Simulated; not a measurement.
**A computed series for SiC: response to strain**

Take SiC in the zinc blende structure (space group F-43m, No. 216; a = 4.380 Å) as the base.

Strains are applied to the cell and any free atomic positions relax.

Calculations: PBE (PAW; 420 eV plane waves; scalar-relativistic without spin-orbit coupling).

Candidates:
(a) isotropic strain +1.50 %
(b) isotropic strain −0.50 %
(c) isotropic strain −1.00 %
(d) isotropic strain −3.00 %

Notes on the quantities. energy relative to the base: free energy F.

**Question.** Order them by energy relative to the base, lowest first.

**Answer.** (b) isotropic strain −0.50 % (+1.6 meV/atom), (c) isotropic strain −1.00 % (+6.5 meV/atom), (a) isotropic strain +1.50 % (+14 meV/atom), (d) isotropic strain −3.00 % (+62 meV/atom)

No phonon test of stability was made.
